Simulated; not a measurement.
The starting structures come from a database of crystals and need not be the phases stable at ambient conditions.

 Where the default PAW files enter, the runs use the earlier of the program's two default sets.

Crystal: SnO₂ (Pa-3, not sure to be the ambient phase, 12 atoms a cell, 11.6 Å³ an atom, -9 GPa at this level); both levels run on this one cell.

Complex bands along the normal of (001) by the program (plane waves, PAW, no spin-orbit coupling). r2SCAN gives a gap of 1.13 eV and a slowest mid-gap decay of 0.116 1/Å.

Task: What does PBE give on the same cell, and what does that do to the current through 2 nm?

Result: Gap 0.56 eV, κ = 0.072 1/Å. The mid-gap transmission through 2 nm changes by exp(2 × 20 × (0.116 − 0.072)) = a factor of 5.8 against r2SCAN.

The program is a code for electronic structure.
